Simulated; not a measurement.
LaCoO₃ under a change: P = 10 GPa

Start from LaCoO3 in an orthorhombic Imma structure (10 atoms a cell; ferromagnetic), not the known rhombohedral R-3c phase.

Modification: cell and atoms relaxed at P = 10 GPa.

Computed with an electronic-structure code, PBEsol, PAW, cutoff 420 eV, no spin-orbit coupling. Settings: 8×8×8 k-points, 0.05 eV Fermi–Dirac smearing.

```json
[
 {"quantity": "volume per atom", "base": "10.89 Å³", "changed": "10.33 Å³", "shift": "-0.56 Å³"},
 {"quantity": "density", "base": "7.50 g/cm³", "changed": "7.90 g/cm³", "shift": "+0.41 g/cm³"},
 {"quantity": "band gap", "base": "zero", "changed": "zero", "shift": "–"},
 {"quantity": "magnetic state", "base": "ferromagnetic", "changed": "non-magnetic", "shift": "–"}
]
```

Final structure:

```
LaCoO3
1.0
    4.52576    -2.67566    -0.00038
    4.52576     2.67566    -0.00038
   -3.01229     0.00000     4.26583
La Co O
2 2 6
Direct
  0.24847   0.75153   0.75000
  0.75153   0.24847   0.25000
  0.00000   0.50000   0.00000
  0.50000   0.00000   0.50000
  0.31259   0.68741   0.25000
  0.68741   0.31259   0.75000
  0.21557   0.21566   0.71557
  0.78443   0.78434   0.28443
  0.78434   0.78443   0.78443
  0.21566   0.21557   0.21557
```

Site moments (μB): La 0.0, La 0.0, Co 0.0, Co 0.0, O 0.0, O 0.0, O 0.0, O 0.0, O 0.0, O 0.0.

The k-mesh was thinned below the usual density for a cell of low symmetry. Each relaxation kept the symmetry of its starting cell; stability was not tested. Starting moments died away in a run here; a magnetic solution may still exist. No Hubbard U is applied, and the spin state is the run's own (ferromagnetic at zero pressure, non-magnetic at 10 GPa); real LaCoO3 is a low-spin, non-magnetic insulator at low temperature and ambient pressure, so the base's ferromagnetism and the zero gaps shouldn't be read as its properties.
